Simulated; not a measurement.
Starting geometry of a relaxation of a model of amorphous Al₂₈O₄₇Ta₂, as a machine-learned potential (CHGNet) left it. It is a model cell: composition and starting density were chosen by hand, and all elements were melted together.

```yaml
crystal:
  lattice:
    - [9.49691, 0.00000, 0.00000]
    - [0.00000, 9.49691, 0.00000]
    - [0.00000, 0.00000, 9.49691]
  atoms:
    - { symbol: Al, position: [0.89272, 0.25381, 0.16532] }
    - { symbol: Al, position: [0.62281, 0.36786, 0.16998] }
    - { symbol: Al, position: [0.95535, 0.76776, 0.55842] }
    - { symbol: Al, position: [0.48250, 0.45725, 0.52343] }
    - { symbol: Al, position: [0.47041, 0.06815, 0.47977] }
    - { symbol: Al, position: [0.90811, 0.03983, 0.75027] }
    - { symbol: Al, position: [0.45863, 0.34743, 0.87663] }
    - { symbol: Al, position: [0.23044, 0.86266, 0.35628] }
    - { symbol: Al, position: [0.07168, 0.52997, 0.12107] }
    - { symbol: Al, position: [0.82303, 0.48473, 0.42662] }
    - { symbol: Al, position: [0.18191, 0.42415, 0.38660] }
    - { symbol: Al, position: [0.76880, 0.80375, 0.84866] }
    - { symbol: Al, position: [0.63842, 0.74356, 0.44337] }
    - { symbol: Al, position: [0.52968, 0.92779, 0.19659] }
    - { symbol: Al, position: [0.20567, 0.64251, 0.60329] }
    - { symbol: Al, position: [0.11744, 0.25476, 0.91727] }
    - { symbol: Al, position: [0.34554, 0.20267, 0.16947] }
    - { symbol: Al, position: [0.97549, 0.55013, 0.82685] }
    - { symbol: Al, position: [0.74804, 0.03391, 0.04432] }
    - { symbol: Al, position: [0.10042, 0.00357, 0.07209] }
    - { symbol: Al, position: [0.99611, 0.30053, 0.62131] }
    - { symbol: Al, position: [0.77696, 0.65671, 0.08681] }
    - { symbol: Al, position: [0.23756, 0.71960, 0.91992] }
    - { symbol: Al, position: [0.30110, 0.18357, 0.66868] }
    - { symbol: Al, position: [0.48723, 0.67102, 0.73167] }
    - { symbol: Al, position: [0.65670, 0.26332, 0.63506] }
    - { symbol: Al, position: [0.13264, 0.11640, 0.39046] }
    - { symbol: Al, position: [0.55284, 0.01491, 0.82790] }
    - { symbol: O, position: [0.22175, 0.14546, 0.04463] }
    - { symbol: O, position: [0.45274, 0.08498, 0.27307] }
    - { symbol: O, position: [0.03284, 0.62883, 0.67042] }
    - { symbol: O, position: [0.81172, 0.67182, 0.46990] }
    - { symbol: O, position: [0.28425, 0.00604, 0.46415] }
    - { symbol: O, position: [0.28413, 0.49565, 0.52431] }
    - { symbol: O, position: [0.36931, 0.80379, 0.24766] }
    - { symbol: O, position: [0.77822, 0.83466, 0.03286] }
    - { symbol: O, position: [0.61285, 0.92252, 0.47663] }
    - { symbol: O, position: [0.15221, 0.85971, 0.98216] }
    - { symbol: O, position: [0.84603, 0.18208, 0.62981] }
    - { symbol: O, position: [0.60678, 0.74085, 0.25416] }
    - { symbol: O, position: [0.06405, 0.10759, 0.81181] }
    - { symbol: O, position: [0.68538, 0.42899, 0.55201] }
    - { symbol: O, position: [0.74934, 0.02076, 0.84880] }
    - { symbol: O, position: [0.92384, 0.61226, 0.18735] }
    - { symbol: O, position: [0.22342, 0.54081, 0.23694] }
    - { symbol: O, position: [0.51046, 0.65264, 0.54121] }
    - { symbol: O, position: [0.43407, 0.27118, 0.55973] }
    - { symbol: O, position: [0.11413, 0.58232, 0.94747] }
    - { symbol: O, position: [0.42343, 0.03681, 0.68940] }
    - { symbol: O, position: [0.62335, 0.54227, 0.09241] }
    - { symbol: O, position: [0.58377, 0.22457, 0.80472] }
    - { symbol: O, position: [0.22593, 0.26225, 0.30583] }
    - { symbol: O, position: [0.28509, 0.29203, 0.82241] }
    - { symbol: O, position: [0.49523, 0.48980, 0.76219] }
    - { symbol: O, position: [0.13612, 0.74995, 0.46833] }
    - { symbol: O, position: [0.78343, 0.38495, 0.27596] }
    - { symbol: O, position: [0.89882, 0.85245, 0.72160] }
    - { symbol: O, position: [0.94406, 0.17351, 0.33927] }
    - { symbol: O, position: [0.12374, 0.97493, 0.25742] }
    - { symbol: O, position: [0.54266, 0.99218, 0.01875] }
    - { symbol: O, position: [0.93308, 0.93967, 0.48111] }
    - { symbol: O, position: [0.81691, 0.61829, 0.89122] }
    - { symbol: O, position: [0.64034, 0.17052, 0.47104] }
    - { symbol: O, position: [0.38586, 0.64541, 0.00501] }
    - { symbol: O, position: [0.71756, 0.99306, 0.23556] }
    - { symbol: O, position: [0.93362, 0.08602, 0.07024] }
    - { symbol: O, position: [0.03017, 0.35073, 0.07612] }
    - { symbol: O, position: [0.59004, 0.81201, 0.78906] }
    - { symbol: O, position: [0.45077, 0.32987, 0.07090] }
    - { symbol: O, position: [0.00066, 0.42529, 0.47161] }
    - { symbol: O, position: [0.49626, 0.45497, 0.31801] }
    - { symbol: O, position: [0.14382, 0.20807, 0.56244] }
    - { symbol: O, position: [0.00207, 0.37090, 0.79222] }
    - { symbol: O, position: [0.30315, 0.71701, 0.74202] }
    - { symbol: O, position: [0.71957, 0.22825, 0.08611] }
    - { symbol: Ta, position: [0.44206, 0.61266, 0.18996] }
    - { symbol: Ta, position: [0.79011, 0.05388, 0.40779] }
```

Method: PBE, scalar-relativistic without spin-orbit coupling (plane waves to 420 eV, PAW). Sampling: the zone centre alone; Fermi-Dirac width 0.02 eV; no spin polarisation. The cell may change its shape at fixed volume.

Cut-offs for bonds: Al-Al 2.66 Å, Al-O 2.24 Å, Al-Ta 2.89 Å, O-O 1.58 Å, O-Ta 2.60 Å, Ta-Ta 3.12 Å. Two cations that share two anions don't count as bonded, nor two that share one unless they lie closer than Al-Al 2.59 Å, Al-Ta 2.81 Å, Ta-Ta 3.04 Å.

Problem. What does the relaxation do?

Solution. The energy falls by 11 meV/atom in 22 steps, and the largest force component goes from 0.49 to 0.020 eV/Å. The calculation finished and met its thresholds. Stress components of up to 1.4 GPa stay. Mean coordination at one set of cut-offs (metal atoms count anions alone where O, N, F or Cl are present): Al 4.50 to 4.54, O 2.94 to 2.96, Ta 6.00 to 6.00.

Problem. How do the atoms move (Å, apart from the cell's own change and a common shift)?

Solution. 
```json
[
 {"atom": "O61", "dx": "-0.38", "dy": "-0.32", "dz": "-0.18"},
 {"atom": "O63", "dx": "-0.09", "dy": "-0.35", "dz": "0.38"},
 {"atom": "O37", "dx": "-0.32", "dy": "-0.14", "dz": "-0.36"},
 {"atom": "O39", "dx": "0.24", "dy": "-0.22", "dz": "-0.21"},
 {"atom": "O41", "dx": "0.29", "dy": "0.06", "dz": "-0.22"},
 {"atom": "Al26", "dx": "-0.35", "dy": "0.03", "dz": "0.01"},
 {"atom": "O72", "dx": "0.11", "dy": "0.26", "dz": "-0.14"},
 {"atom": "O66", "dx": "0.15", "dy": "0.13", "dz": "-0.21"},
 {"atom": "Al5", "dx": "-0.12", "dy": "-0.22", "dz": "0.12"},
 {"atom": "O47", "dx": "-0.01", "dy": "0.16", "dz": "0.18"},
 {"atom": "Al24", "dx": "-0.17", "dy": "0.03", "dz": "0.18"},
 {"atom": "Al14", "dx": "0.09", "dy": "0.05", "dz": "0.21"},
 {"atom": "O65", "dx": "0.09", "dy": "0.21", "dz": "-0.02"},
 {"atom": "O57", "dx": "0.21", "dy": "0.05", "dz": "-0.02"},
 {"atom": "O54", "dx": "0.11", "dy": "0.06", "dz": "0.16"},
 {"atom": "O73", "dx": "-0.19", "dy": "-0.07", "dz": "-0.01"},
 {"atom": "O33", "dx": "-0.17", "dy": "-0.01", "dz": "0.11"},
 {"atom": "O40", "dx": "0.15", "dy": "-0.01", "dz": "-0.12"},
 {"atom": "Al6", "dx": "0.19", "dy": "0.00", "dz": "-0.06"},
 {"atom": "O36", "dx": "0.16", "dy": "0.11", "dz": "0.02"},
 {"atom": "O44", "dx": "-0.10", "dy": "-0.13", "dz": "0.10"},
 {"atom": "O53", "dx": "-0.08", "dy": "0.16", "dz": "0.07"},
 {"atom": "O56", "dx": "-0.06", "dy": "-0.16", "dz": "0.00"},
 {"atom": "Al22", "dx": "-0.04", "dy": "0.14", "dz": "0.09"},
 {"atom": "O42", "dx": "0.01", "dy": "-0.14", "dz": "-0.07"},
 {"atom": "O75", "dx": "0.05", "dy": "0.05", "dz": "-0.13"},
 {"atom": "O31", "dx": "-0.09", "dy": "-0.12", "dz": "-0.01"},
 {"atom": "O64", "dx": "-0.03", "dy": "0.14", "dz": "0.04"},
 {"atom": "Al10", "dx": "0.00", "dy": "-0.02", "dz": "-0.14"},
 {"atom": "Al27", "dx": "0.10", "dy": "0.10", "dz": "-0.04"},
 {"atom": "Al18", "dx": "-0.10", "dy": "-0.10", "dz": "0.04"},
 {"atom": "O62", "dx": "-0.01", "dy": "0.13", "dz": "0.05"},
 {"atom": "O35", "dx": "0.04", "dy": "-0.03", "dz": "0.12"},
 {"atom": "Al12", "dx": "0.10", "dy": "0.08", "dz": "0.02"},
 {"atom": "O52", "dx": "0.06", "dy": "0.05", "dz": "-0.11"},
 {"atom": "O32", "dx": "-0.04", "dy": "-0.12", "dz": "0.02"},
 {"atom": "Al3", "dx": "-0.06", "dy": "-0.12", "dz": "0.00"},
 {"atom": "O51", "dx": "-0.07", "dy": "-0.04", "dz": "0.10"},
 {"atom": "Al16", "dx": "-0.08", "dy": "-0.06", "dz": "0.07"},
 {"atom": "Al11", "dx": "0.07", "dy": "-0.09", "dz": "0.04"},
 {"atom": "O29", "dx": "0.08", "dy": "-0.06", "dz": "-0.04"},
 {"atom": "O49", "dx": "-0.08", "dy": "0.04", "dz": "0.07"},
 {"atom": "Al2", "dx": "0.03", "dy": "0.02", "dz": "-0.10"},
 {"atom": "O58", "dx": "0.08", "dy": "-0.04", "dz": "-0.06"},
 {"atom": "Al19", "dx": "0.05", "dy": "0.08", "dz": "-0.05"},
 {"atom": "Al17", "dx": "0.07", "dy": "-0.06", "dz": "-0.06"},
 {"atom": "O43", "dx": "0.08", "dy": "0.02", "dz": "-0.06"},
 {"atom": "Al25", "dx": "0.08", "dy": "-0.01", "dz": "0.06"},
 {"atom": "O70", "dx": "-0.03", "dy": "-0.01", "dz": "-0.10"},
 {"atom": "Al13", "dx": "0.02", "dy": "-0.02", "dz": "-0.09"},
 {"atom": "O60", "dx": "0.04", "dy": "0.01", "dz": "0.08"},
 {"atom": "Al20", "dx": "0.08", "dy": "-0.03", "dz": "0.03"},
 {"atom": "O71", "dx": "-0.01", "dy": "0.09", "dz": "0.02"},
 {"atom": "O30", "dx": "-0.04", "dy": "0.01", "dz": "0.07"},
 {"atom": "O46", "dx": "0.06", "dy": "-0.04", "dz": "0.04"},
 {"atom": "Ta77", "dx": "0.04", "dy": "0.05", "dz": "0.06"},
 {"atom": "Al21", "dx": "-0.03", "dy": "0.04", "dz": "-0.06"},
 {"atom": "O68", "dx": "0.06", "dy": "0.05", "dz": "-0.02"},
 {"atom": "Al4", "dx": "-0.01", "dy": "0.06", "dz": "-0.05"},
 {"atom": "O34", "dx": "-0.01", "dy": "0.07", "dz": "-0.02"},
 {"atom": "Al8", "dx": "-0.03", "dy": "0.04", "dz": "0.05"},
 {"atom": "Al23", "dx": "-0.07", "dy": "0.02", "dz": "-0.02"},
 {"atom": "Al28", "dx": "-0.01", "dy": "0.04", "dz": "0.06"},
 {"atom": "O55", "dx": "-0.03", "dy": "0.03", "dz": "0.06"},
 {"atom": "Al7", "dx": "-0.03", "dy": "0.04", "dz": "0.03"},
 {"atom": "O48", "dx": "-0.06", "dy": "0.00", "dz": "-0.01"},
 {"atom": "O59", "dx": "0.02", "dy": "0.05", "dz": "0.03"},
 {"atom": "Ta76", "dx": "-0.03", "dy": "0.04", "dz": "0.01"},
 {"atom": "O74", "dx": "0.01", "dy": "-0.05", "dz": "-0.01"},
 {"atom": "O67", "dx": "0.03", "dy": "0.03", "dz": "0.00"},
 {"atom": "Al9", "dx": "-0.02", "dy": "-0.03", "dz": "0.03"},
 {"atom": "Al1", "dx": "0.00", "dy": "-0.01", "dz": "-0.03"},
 {"atom": "O69", "dx": "0.02", "dy": "0.02", "dz": "0.02"},
 {"atom": "Al15", "dx": "-0.02", "dy": "-0.02", "dz": "0.02"},
 {"atom": "O50", "dx": "-0.01", "dy": "0.02", "dz": "-0.01"},
 {"atom": "O38", "dx": "-0.02", "dy": "0.00", "dz": "0.01"},
 {"atom": "O45", "dx": "-0.01", "dy": "-0.02", "dz": "0.00"}
]
```
